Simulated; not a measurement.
Stackings of MoTe2 on TiSe2

Shifts are of the upper layer in fractions of its own cell; each row is held in its registry by symmetry or ends near it. The vacuum step is the top level less the bottom one. Sheets (TiSe2 octahedral (1T); MoTe2 trigonal-prismatic (1H); layers strained to one cell).

The numbers are results of PBE+D3(BJ) (plane waves to 420 eV, PAW), not measurements. No spin–orbit coupling; the runs are not spin-polarised; with elements this heavy it can move edges by tenths of an eV. A dipole correction is on.

```
registry and contact                                                      space group  spacing (Å)  energy over the lowest (meV/Å²)  vacuum step (eV)
------------------------------------------------------------------------  -----------  -----------  -------------------------------  ----------------
antiparallel, no shift; facing Te atop Se                                        P3m1         3.67                             13.1             -0.59
antiparallel, shifted by (1/3,2/3); facing atoms over hollows or bridges         P3m1         2.99                              0.9             -0.63
antiparallel, shifted by (2/3,1/3); facing atoms over hollows or bridges         P3m1         3.13                              2.8             -0.52
parallel, no shift; facing atoms over hollows or bridges                         P3m1         3.00                              0.0             -0.57
parallel, shifted by (1/3,2/3); facing atoms over hollows or bridges             P3m1         3.15                              ___             -0.52
parallel, shifted by (2/3,1/3); facing Te atop Se                                P3m1         3.67                             13.1             -0.62
```

### Question
Fill in the missing entries.

### Answer

- parallel, shifted by (1/3,2/3); facing atoms over hollows or bridges, energy over the lowest (meV/Å²): 4.0
